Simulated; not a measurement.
A structure of rock-salt WN (1 1 0) on silicon (1 1 0) (film strained to the substrate; atoms relaxed beforehand with the learned potential CHGNet, which left the film strongly distorted from rock salt), off equilibrium in PBE:

```
CELL_PARAMETERS angstrom
      7.73575     0.00000     0.00962
      0.00000     5.47000    -0.10181
      0.68358     0.87316    24.77248
ATOMIC_POSITIONS crystal
  Si 0.62222 0.40778 0.11379
  Si 0.12707 0.41193 0.11250
  Si 0.87611 0.17355 0.11747
  Si 0.37381 0.15576 0.10968
  Si 0.89092 0.94880 0.03981
  Si 0.38777 0.87505 0.03522
  Si 0.11941 0.66037 0.03270
  Si 0.65689 0.67443 0.03986
  Si 0.10713 0.40181 0.26903
  Si 0.60612 0.40141 0.26920
  Si 0.35655 0.15211 0.26874
  Si 0.85674 0.15174 0.26987
  Si 0.36527 0.90989 0.19006
  Si 0.86532 0.90455 0.19266
  Si 0.61398 0.65654 0.19136
  Si 0.11678 0.65696 0.19076
  Si 0.58904 0.39242 0.42462
  Si 0.08810 0.39305 0.42513
  Si 0.83898 0.14084 0.42603
  Si 0.33774 0.14291 0.42506
  Si 0.84781 0.89627 0.34770
  Si 0.34749 0.89710 0.34696
  Si 0.09774 0.64709 0.34696
  Si 0.59768 0.64707 0.34678
  Si 0.07402 0.36427 0.57781
  Si 0.54577 0.37544 0.57164
  Si 0.32070 0.08986 0.58637
  Si 0.81451 0.14882 0.58407
  Si 0.32610 0.88522 0.50337
  Si 0.82971 0.89209 0.50630
  Si 0.57827 0.64708 0.50090
  Si 0.07798 0.63685 0.50326
  N  0.43552 0.37304 0.71514
  N  0.74464 0.10036 0.72439
  N  0.10673 0.66436 0.69348
  N  0.42667 0.80312 0.64225
  N  0.76680 0.65167 0.64773
  N  0.09757 0.22252 0.69259
  N  0.06583 0.63671 0.81902
  N  0.37127 0.36000 0.82819
  N  0.69025 0.05251 0.83209
  N  0.00765 0.17985 0.80263
  N  0.36100 0.78172 0.77128
  N  0.73878 0.52355 0.77363
  N  0.68379 0.95465 0.93771
  N  0.07848 0.45139 0.97845
  N  0.38327 0.32465 0.95166
  N  0.72294 0.43036 0.92654
  N  0.03527 0.94864 0.90387
  N  0.33840 0.77002 0.89000
  W  0.57519 0.13896 0.65840
  W  0.91419 0.92984 0.67138
  W  0.29725 0.46652 0.64698
  W  0.26870 0.95773 0.69940
  W  0.58702 0.70616 0.71146
  W  0.88359 0.43725 0.69913
  W  0.18744 0.39826 0.76295
  W  0.49962 0.11107 0.77459
  W  0.85445 0.85817 0.78560
  W  0.85313 0.42476 0.84731
  W  0.19949 0.97429 0.83222
  W  0.54441 0.68192 0.83072
  W  0.89582 0.69328 0.95044
  W  0.18999 0.44907 0.89615
  W  0.53589 0.20965 0.88918
  W  0.51691 0.67047 0.94633
  W  0.90082 0.18360 0.95047
  W  0.24591 0.01615 0.94974
```

The numbers are results of PBE (plane waves to 420 eV, PAW), not measurements. Spin–orbit coupling is left out; the runs are not spin-polarised. Its k-point mesh 4×5×1, Fermi–Dirac width 0.05 eV.

What forces act on the atoms (eV/Å, in the order given), and what is the pressure?


```tsv
atom	Fx	Fy	Fz
Si1	0.141	-0.016	-0.139
Si2	-0.094	0.189	0.124
Si3	0.164	-0.021	0.404
Si4	-0.002	-0.218	0.096
Si5	-0.271	-0.047	0.054
Si6	-0.344	0.304	-0.012
Si7	0.503	-0.890	0.452
Si8	0.186	-0.176	0.416
Si9	-0.001	0.016	-0.055
Si10	0.005	-0.013	0.005
Si11	0.012	0.007	0.001
Si12	-0.018	0.055	0.038
Si13	-0.006	0.013	0.025
Si14	0.024	-0.126	-0.104
Si15	-0.053	0.008	-0.007
Si16	0.089	0.024	-0.023
Si17	-0.030	-0.067	-0.020
Si18	-0.039	0.046	-0.038
Si19	-0.003	-0.044	0.114
Si20	0.047	0.165	0.130
Si21	-0.011	0.038	0.053
Si22	0.005	-0.073	0.024
Si23	0.006	-0.034	-0.017
Si24	-0.006	0.021	-0.002
Si25	-0.025	0.620	-0.370
Si26	-0.026	0.347	0.353
Si27	-0.439	-0.498	-0.289
Si28	0.386	-0.677	-0.267
Si29	-0.078	0.042	-0.038
Si30	-0.094	0.196	-0.009
Si31	0.306	0.089	-0.346
Si32	-0.042	-0.209	0.031
N33	0.935	0.181	-0.328
N34	0.265	0.786	-0.861
N35	0.442	0.657	0.293
N36	0.493	0.046	-0.371
N37	0.404	-0.086	-0.081
N38	0.593	-0.120	0.347
N39	0.004	0.548	0.116
N40	0.455	0.525	0.304
N41	0.312	-0.274	-0.167
N42	-0.177	-0.059	-0.432
N43	-0.188	0.886	-0.246
N44	0.123	-0.719	-1.246
N45	0.304	0.448	0.534
N46	-0.219	0.217	0.386
N47	0.271	0.812	0.616
N48	1.259	-0.195	-1.037
N49	-0.881	-0.135	0.315
N50	0.034	-0.595	0.615
W51	-0.501	0.604	1.458
W52	-0.140	-0.165	0.590
W53	-0.368	0.148	0.122
W54	-1.495	-0.805	0.104
W55	-0.562	-1.407	-0.104
W56	-0.507	-1.639	0.905
W57	-0.045	0.731	-0.348
W58	0.131	1.335	-0.581
W59	-0.322	0.310	1.074
W60	0.476	0.561	0.914
W61	-0.418	-1.020	0.018
W62	0.167	-0.276	0.313
W63	-0.436	-0.367	-2.268
W64	-0.705	-0.185	0.620
W65	-0.033	0.492	0.290
W66	-0.388	-0.732	-1.062
W67	-0.434	-0.011	-0.344
W68	0.861	0.438	-1.042
```

Pressure: 1.16 GPa.
